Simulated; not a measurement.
An input (PBEsol/PAW, no spin-orbit coupling):

Input:
```yaml
crystal:
  lattice:
    - [2.5480755592, 1.4822489773, 4.6080355866]
    - [-2.5480755592, 1.4822489773, 4.6080355866]
    - [0, -2.9644979547, 4.6080355866]
  atoms:
    - { symbol: Li, position: [0.2807800672, 0.2807800672, 0.2807800672] }
    - { symbol: Li, position: [0.7807800672, 0.7807800672, 0.7807800672] }
    - { symbol: Nb, position: [0.9983911247, 0.9983911247, 0.9983911247] }
    - { symbol: Nb, position: [0.4983911247, 0.4983911247, 0.4983911247] }
    - { symbol: O, position: [0.109320206, 0.3599763535, 0.7186322486] }
    - { symbol: O, position: [0.7186322486, 0.109320206, 0.3599763535] }
    - { symbol: O, position: [0.3599763535, 0.7186322486, 0.109320206] }
    - { symbol: O, position: [0.2186322486, 0.8599763535, 0.609320206] }
    - { symbol: O, position: [0.8599763535, 0.609320206, 0.2186322486] }
    - { symbol: O, position: [0.609320206, 0.2186322486, 0.8599763535] }
basis: { ecutwfc: 420, ecutrho_ratio: 4, xc_grid: 2, fft_grid_basis: typed }
kpoints: { mp_grid: { grid: [8, 8, 8] } }
hamiltonian:
  xc: pbesol
  dispersion: none
  pseudopotentials: { kind: paw }
scf: { occupations: { method: fermi_dirac, width: 0.05 }, convergence: { dr2_threshold: 0.000000001 } }
relax: { f_tol: 0.005, max_steps: 50 }
output: { forces: true, stress: true }
checkpoint: { write: state.ck, write_every: 1000 }
```

Question: Which symmetry and how many k-points will the program report, and about how many plane waves at Γ?

Answer: Space group Cc (ITA 9) with 2 operations, k-points 150 of 512, and 2075 plane waves at Γ.

Question: And the final pressure?

Answer: 0.85 GPa (compression positive).

The cells carry an imposed strain or load. Whether these cells are dynamically stable was not tested. The cell was made from LiNbO3 (space group R3c, No. 161) by this change: uniaxial strain ε_xx = −0.75 %.
